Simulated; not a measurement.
Consider C in the diamond structure (space group Fd-3m, No. 227).

```xyz
2
Lattice="0.0000 1.7858 1.7858 1.7858 0.0000 1.7858 1.7858 1.7858 0.0000" Properties=species:S:1:pos:R:3 pbc="T T T"
C      0.0000     0.0000     0.0000
C      0.8929     0.8929     0.8929
```

Cartesian axes are those of the cell as printed.

All numbers come from PBE, no spin-orbit coupling.

Perturbation: the cell is stretched by 1.50 % along z with no lateral relaxation, atoms relaxed at fixed cell.

**Question.** Predict the stress tensor and what it implies for the stiffness.

**Answer.** Stress of the strained cell less that of the base (GPa, compression positive):
```
  -1.67    0.00    0.00
   0.00   -1.67    0.00
   0.00    0.00  -15.45
```

Then −Δσ_ii/ε with ε = 0.0150 gives secant stiffness values (nonlinear terms included at this strain): C33 ≈ 1030 GPa, C13 ≈ 111 GPa and C23 ≈ 111 GPa.

As a check, the harmonic strain energy −½ V₀ Δσ:ε is 4.1 meV/atom; the computed energy rise is 4.1 meV/atom.

No phonon test of stability was made.
